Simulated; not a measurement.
# Stackings of TaS2 on TaS2

Shifts are of the upper layer in fractions of its own cell; each row is held in its registry by symmetry or ends near it. The vacuum step is the top level less the bottom one. Sheets (TaS2 trigonal-prismatic (1H)).

Values marked by level come from PBE+D3(BJ) (plane waves to 420 eV, PAW); PBE (plane waves to 420 eV, PAW); r2SCAN (plane waves to 500 eV, PAW). Geometries and values that name no level are of the first. No spin–orbit coupling; the runs are not spin-polarised. A dipole correction is on.

| registry and contact | space group | spacing (Å) | energy over the lowest (meV/Å²) | vacuum step (eV) |
|---|---|---|---|---|
| antiparallel, no shift; facing atoms over hollows or bridges | P-3m1 | 2.90 | 2.4 | 0.00 |
| antiparallel, shifted by (1/3,2/3); facing S atop S | P-3m1 | 3.35 | 11.1 | 0.00 |
| antiparallel, shifted by (2/3,1/3); facing atoms over hollows or bridges | P-3m1 | 2.76 | 0.0 | 0.00 |
| parallel, no shift; facing S atop S | P-6m2 | 3.35 | 11.1 | 0.00 |
| parallel, shifted by (1/3,2/3); facing atoms over hollows or bridges | P3m1 | 2.84 | 1.4 | -0.01 |
